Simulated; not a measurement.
BN: carrier doping

Start from BN (space group P6_3/mmc, No. 194; layered, stacked along the Cartesian z axis).

```xyz
4
Lattice="2.5064 0.0000 0.0000 -1.2532 2.1706 0.0000 0.0000 0.0000 6.6147" Properties=species:S:1:pos:R:3 pbc="T T T"
B      0.0000     1.4471     1.6537
B      1.2532     0.7235     4.9610
N      0.0000     1.4471     4.9610
N      1.2532     0.7235     1.6537
```

Carriers are added at fixed cell with a uniform background; the Fermi–Dirac width is that of 300 K.

Levels (PAW): PBE-D3(BJ) (420 eV, no spin-orbit coupling); r2SCAN+rVV10 (500 eV, no spin-orbit coupling).

The base cell above is that of PBE-D3(BJ); each level relaxes its own structures.

```json
[
 {"case": "electrons 1.0×10^21 cm⁻³", "gap between the host's bands, PBE-D3(BJ)": "4.23 eV", "gap between the host's bands, r2SCAN+rVV10": "4.72 eV"},
 {"case": "electrons 2.0×10^21 cm⁻³", "gap between the host's bands, PBE-D3(BJ)": "4.23 eV", "gap between the host's bands, r2SCAN+rVV10": "4.71 eV"},
 {"case": "electrons 5.0×10^21 cm⁻³", "gap between the host's bands, PBE-D3(BJ)": "4.22 eV", "gap between the host's bands, r2SCAN+rVV10": "4.68 eV"},
 {"case": "electrons 2.0×10^22 cm⁻³", "gap between the host's bands, PBE-D3(BJ)": "4.18 eV", "gap between the host's bands, r2SCAN+rVV10": "4.57 eV"},
 {"case": "holes 1.0×10^21 cm⁻³", "gap between the host's bands, PBE-D3(BJ)": "4.27 eV", "gap between the host's bands, r2SCAN+rVV10": "[?]"},
 {"case": "holes 2.0×10^21 cm⁻³", "gap between the host's bands, PBE-D3(BJ)": "4.31 eV", "gap between the host's bands, r2SCAN+rVV10": "[?]"},
 {"case": "holes 5.0×10^21 cm⁻³", "gap between the host's bands, PBE-D3(BJ)": "4.42 eV", "gap between the host's bands, r2SCAN+rVV10": "[?]"},
 {"case": "holes 2.0×10^22 cm⁻³", "gap between the host's bands, PBE-D3(BJ)": "4.94 eV", "gap between the host's bands, r2SCAN+rVV10": "[?]"}
]
```

Problem. What belongs in the blanks?

Solution. 
- holes 1.0×10^21 cm⁻³, gap between the host's bands, r2SCAN+rVV10: 4.76 eV
- holes 2.0×10^21 cm⁻³, gap between the host's bands, r2SCAN+rVV10: 4.79 eV
- holes 5.0×10^21 cm⁻³, gap between the host's bands, r2SCAN+rVV10: 4.89 eV
- holes 2.0×10^22 cm⁻³, gap between the host's bands, r2SCAN+rVV10: 5.37 eV

PBE-D3(BJ) lies below r2SCAN+rVV10 in every row, by 0.39 eV to 0.49 eV. Near ties aside, they put the cases in the same order.

Charged cell with a jellium background: band edges are those of the host's band count, energies are not comparable with the neutral cell, and many-body gap narrowing is missing. Stability against distortions was not tested.
